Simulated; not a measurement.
Band-edge transport in semiconductors and insulators: InSe (R3m) under several functionals (unnamed code without spin-orbit coupling). The PBE cell:

```
CELL_PARAMETERS angstrom
      2.01867     1.16548     8.30195
     -2.01867     1.16548     8.30195
      0.00000    -2.33095     8.30195
ATOMIC_POSITIONS crystal
  In 0.11219 0.11219 0.11219
  In 0.00003 0.00003 0.00003
  Se 0.61515 0.61515 0.61515
  Se 0.83033 0.83033 0.83033
```

```json
[
 {"Functional": "PBE", "cell relaxed with": "PBE+d3bj", "volume (Å³/atom)": "29.30", "band gap": "0.30 eV", "electron conductivity mass": "0.080 mₑ", "hole conductivity mass": "0.22 mₑ", "Seebeck coefficient, n-type 1e19 cm⁻³": "-61 μV/K"},
 {"Functional": "PBEsol", "cell relaxed with": "PBEsol+d3bj", "volume (Å³/atom)": "27.38", "band gap": "0.34 eV", "electron conductivity mass": "0.077 mₑ", "hole conductivity mass": "0.24 mₑ", "Seebeck coefficient, n-type 1e19 cm⁻³": "-58 μV/K"},
 {"Functional": "r2SCAN", "cell relaxed with": "PBEsol+d3bj", "volume (Å³/atom)": "27.38", "band gap": "[?]", "electron conductivity mass": "[?]", "hole conductivity mass": "[?]", "Seebeck coefficient, n-type 1e19 cm⁻³": "[?]"}
]
```

### Question
Given the cheaper levels, estimate the r2SCAN row.

### Answer

- r2SCAN, band gap: 0.86 eV
- r2SCAN, electron conductivity mass: 0.117 mₑ
- r2SCAN, hole conductivity mass: 0.29 mₑ
- r2SCAN, Seebeck coefficient, n-type 1e19 cm⁻³: -75 μV/K

For the band gap, PBE gives 0.30 eV and r2SCAN 0.86 eV: PBE lies 66 % below, though on its own, larger cell. On the same cell as r2SCAN, PBEsol gives 0.34 eV.

Masses are for dilute carriers at 300 K, harmonic means over directions unless an axis is named. Seebeck coefficients are for the stated density at 300 K, with one relaxation time for all states and whether or not that doping can be reached. Spin-orbit coupling is left out; its effect on these values was not computed.

Formula and space group known from diffraction (Crystallography Open Database), not checked to be the room-temperature form: InSe (R3m). PBEsol with a dispersion correction tends to overbind, so the cell can be several per cent short, in bad cases over ten, which can shift the gap either way: InSe (R3m).
